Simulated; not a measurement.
Input and output of a self-consistent single point for NiB2W2 (Immm, 5 atoms in the cell) (unnamed code).

Level of theory: PBEsol, PAW files made with PBE (plane waves; the unnamed code).

```yaml
crystal:
  lattice:
    - [-1.57135, 2.23844, 3.47838]
    - [1.57135, -2.23844, 3.47838]
    - [1.57135, 2.23844, -3.47838]
  atoms:
    - { symbol: Ni, position: [0.00000, 0.00000, 0.00000] }
    - { symbol: B, position: [0.70381, 0.50000, 0.20381] }
    - { symbol: B, position: [0.29619, 0.50000, 0.79619] }
    - { symbol: W, position: [0.70059, 0.20059, 0.50000] }
    - { symbol: W, position: [0.29941, 0.79941, 0.50000] }
```

Reference input (self-consistent single point, DFT, LDA (PW92), plane waves, PAW files made with PBE): kpoints.mp_grid.grid = 8 8 8; hamiltonian.xc = lda; hamiltonian.pseudopotentials = {kind: paw} (the program's default PAW files); scf.occupations.method = fermi_dirac; scf.occupations.width = 0.1 eV. This run's input differs from it in these lines:

Unnamed-code input:
```diff
@@ -14,3 +14,3 @@
 hamiltonian:
-  xc: lda
+  xc: pbesol
   pseudopotentials: { paw: { folder: ./paw }, kind: paw }
```

Output (repeated stretches shortened):

```
SCF iter   1: F=—  HF=-26633.732149 eV  |F-HF|=—  |Δ(HF+E_count)|=         —  Δρ=2.30e-1  dr2=3.17e1  ethr=3.10e-3  ⟨swp⟩=5.3  Hψ=11001  notcnv=0
all-band conjugate gradients solve this SCF's bands
preconditioner: auto → Kerker (q_TF=auto, 2.756 Å⁻¹)
SCF iter   2: F=—  HF=-26631.312609 eV  |F-HF|=—  |Δ(HF+E_count)|=    2.42e0  Δρ=3.17e-1  dr2=2.89e1  ethr=3.10e-3  ⟨swp⟩=4.0  Hψ=8325  notcnv=0  defer=15
   [... lines left out ...]
SCF iter   9: F=—  HF=-26627.940911 eV  |F-HF|=—  |Δ(HF+E_count)|=   3.62e-6  Δρ=9.73e-4  dr2=3.92e-4  ethr=1.06e-6  ⟨swp⟩=2.0  Hψ=4124  notcnv=0
SCF iter  10: F=—  HF=-26627.940881 eV  |F-HF|=—  |Δ(HF+E_count)|=   3.03e-5  Δρ=4.45e-4  dr2=8.19e-5  ethr=7.55e-7  ⟨swp⟩=1.0  Hψ=3048  notcnv=0
SCF iter  11: F=—  HF=-26627.940897 eV  |F-HF|=—  |Δ(HF+E_count)|=   1.61e-5  Δρ=1.05e-4  dr2=4.51e-6  ethr=1.58e-7  ⟨swp⟩=1.1  Hψ=3050  notcnv=0
SCF iter  12: F=-26627.940896 eV  HF=-26627.940897 eV  |F-HF|=4.77e-8  |Δ(HF+E_count)|=   3.44e-7  Δρ=1.12e-5  dr2=5.28e-8  ethr=1.92e-10  ⟨swp⟩=3.4  Hψ=11584  notcnv=0
SCF 1 converged in 12 iterations: F = -26627.940896 eV  dr2 = 5.28e-8
Free energy (F): -26627.940896 eV
Internal energy: -26627.892824 eV  (E = F + TS)
E sigma→0 (E₀):  -26627.916860 eV
Entropy (-TS):   -0.048073 eV (-9.615 meV/atom)
Fermi energy:    22.144309 eV
--- Forces (eV/Å), atoms counted from 1 ---
  atom   1  Ni    -0.00000000    -0.00000000     0.00000000
  atom   2  B      0.00000000     0.10362027    -0.00000000
  atom   3  B     -0.00000000    -0.10362027     0.00000000
  atom   4  W      0.00000000     0.00000000     0.19502239
  atom   5  W     -0.00000000    -0.00000000    -0.19502239
--- Stress (GPa, compression-positive) ---
       14.089220      -0.000000      -0.000000
       -0.000000      14.172002       0.000000
       -0.000000       0.000000      14.507430
  P = ⅓ Tr σ = 14.2562 GPa (142.562 kbar)
  The stress holds the Pulay correction. Without it, at fixed plane waves, as pw.x and ABINIT print it: P = 14.1215 GPa
```

The run converged in 12 iterations. Against the reference run the pressure goes from 6.99 to 14.26 GPa and the largest force goes from 0.131 to 0.195 eV/Å.

The starting cell comes from a database of computed structures (which also holds hypothetical and non-ambient phases and stackings), without a prior relaxation at this level. Its lattice was rescaled by a random factor within 2.5 % of one. Spin polarisation is off. With a pressure of about 14 GPa the cell is away from its equilibrium volume at this level. The unnamed code's pressure includes its estimate of the finite-basis (Pulay) stress.
